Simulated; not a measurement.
**Ag, response to strain**

Start from Ag in the fcc (Cu type) structure (space group Fm-3m, No. 225; a = 4.0009 Å; relaxed with 0.1 eV smearing). Axes: x, y, z lie along the cube axes.

Strains are applied to the cell and any free atomic positions relax.

All numbers come from LDA (plane waves to 420 eV, PAW, spin-orbit coupling left out).

Candidates:
(a) uniaxial strain ε_zz = −1.00 %
(b) uniaxial strain ε_zz = −0.50 %
(c) uniaxial strain ε_zz = +2.50 %

Notes on the quantities. energy relative to the base: free energy F.

Q: Order them by energy relative to the base, lowest first.

A: (b) uniaxial strain ε_zz = −0.50 % (+0.2 meV/atom), (a) uniaxial strain ε_zz = −1.00 % (+0.9 meV/atom), (c) uniaxial strain ε_zz = +2.50 % (+5.0 meV/atom)

Stability against distortions was not tested.

The program is a first-principles code.
